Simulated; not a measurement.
## CuCl: pressure series

Consider CuCl in the wurtzite structure (space group P6_3mc, No. 186; a = 3.716 Å, c = 6.184 Å).

Cell and atoms are relaxed at each pressure.

Computed with PBEsol (PAW, without spin-orbit coupling).

Notes on the quantities. enthalpy: H = E + PV relative to the base's energy.

| case | band gap | enthalpy | shortest interatomic distance | density |
|---|---|---|---|---|
| base | 0.60 eV | – | 2.273 Å | 4.45 g/cm³ |
| pressure −2 GPa | 0.52 eV | -0.23 eV/atom | 2.303 Å | 4.29 g/cm³ |
| pressure −1 GPa | 0.56 eV | -0.12 eV/atom | 2.285 Å | 4.37 g/cm³ |
| pressure 0.3 GPa | 0.61 eV | +0.03 eV/atom | 2.269 Å | 4.47 g/cm³ |
| pressure 0.7 GPa | 0.62 eV | +0.08 eV/atom | 2.264 Å | 4.49 g/cm³ |
| pressure 1.5 GPa | 0.65 eV | +0.17 eV/atom | 2.253 Å | 4.55 g/cm³ |
| pressure 3 GPa | 0.70 eV | +0.34 eV/atom | 2.234 Å | 4.64 g/cm³ |
| pressure 5 GPa | 0.77 eV | +0.56 eV/atom | 2.211 Å | 4.76 g/cm³ |
| pressure 7.5 GPa | 0.86 eV | +0.82 eV/atom | 2.181 Å | 4.91 g/cm³ |
| pressure 10 GPa | 0.98 eV | +1.08 eV/atom | 2.149 Å | 5.05 g/cm³ |

Load acts through the strain it causes; cell and atoms are relaxed under it. No phonon test of stability was made. Tetrahedral semiconductors of this kind turn to denser phases somewhere between about 1 and 50 GPa; those were not computed, so compressed cells here can lie past the real transition. No Hubbard U is applied. All final runs are without spin polarisation. This is not the structure that CuCl has at room temperature and ambient pressure.
